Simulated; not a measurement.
## Si on the 1x1 (111) surface of rock-salt TiN (cut with top plane N), one in a 2x2 cell, started at the site 'hollow N-N-N-Ti-Ti-Ti over N at depth 2.3 Å'

Host crystal: rock-salt TiN, a metal or without a clear band gap (PBE).

Calculation: PBE (plane waves to 420 eV, PAW).

Model: 29-atom slab, 6.9 Å thick at the start under the adsorbate (thin: gaps and levels are the slab's own), 5x5x1 mesh, Fermi-Dirac 0.1 eV, dipole correction, 12 atoms held, the rest relaxed; held to the start's symmetry, so lower structures may exist; no spin, no spin-orbit, no U, no dispersion correction. At the end it is bonded to 3 N + 3 Ti. In PBE it is, or lies within 0.03 eV of, the lowest of the starts that converged.

| Property | Result |
|---|---|
| adsorption energy against an atom of silicon | -26.6 kcal/mol |
| work function of the top face | 5.22 eV |
| change of the step from the bottom to the top vacuum level, against the clean slab | -1.51 eV |
| energy released by relaxation | 2.57 eV |
| height of the binding atom over the mean of the host atoms within 0.3 Å of the top one | 0.979 Å |
| nearest host atoms of the binding atom | N at 1.85 Å, N at 1.85 Å, N at 1.85 Å |
| largest move of a host atom | 0.23 Å |
| cost | about 10 core-minutes (a rough figure) |

A negative adsorption energy means that the adsorbate is more stable on the surface than in its reference.
